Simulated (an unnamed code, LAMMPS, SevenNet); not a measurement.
# How well does each level of theory give the bulk modulus B0 of rutile RuO2?

Reference value: 270 GPa (measured, room temperature, not corrected to a static lattice; as tabulated in LI and ZENG (2008), arXiv:0807.3251).

Q: What do ionic model grimes2000, SevenNet-l3i5, LDA, PBE, PBEsol, r²SCAN give, and how far is each from the reference?

A: 
```tsv
level (code)	value (GPa)	cell (Å³/atom)	difference (%)
ionic model grimes2000 (shell model, LAMMPS)	316	10.39	+17.0
SevenNet-l3i5 (SevenNet)	242	10.80	-10.4
LDA (unnamed code)	301	10.04	+11.5
PBE (unnamed code)	251	10.64	-7.0
PBEsol (unnamed code)	279	10.28	+3.3
r²SCAN (unnamed code)	280	10.39	+3.7
```

Leaving aside ionic model grimes2000, which can be fitted to such values or carry a doubt: The reference is not for a static lattice or low temperature, so close values are not ranked against it.

The reference has no zero-point or thermal correction, while the calculations are for a static lattice, so the differences are not the levels' errors alone. A static lattice is as a rule stiffer than a warm one, by over a tenth in soft solids.  Each level is taken at its own relaxed cell. Cutoffs differ between the levels. The unnamed code's density-functional and Hartree–Fock values are scalar-relativistic unless marked +SOC, with PAW data made under PBE.

Empirical potentials (ionic model grimes2000) are fitted to chosen data, which need not cover the solid at hand: agreement can be built in, and what lay outside the fit can be far off. Machine-learned potentials (SevenNet-l3i5) are trained on DFT data, which may include these solids.

Differences are worked out from the printed values.

The unnamed code is a program for electronic structure.
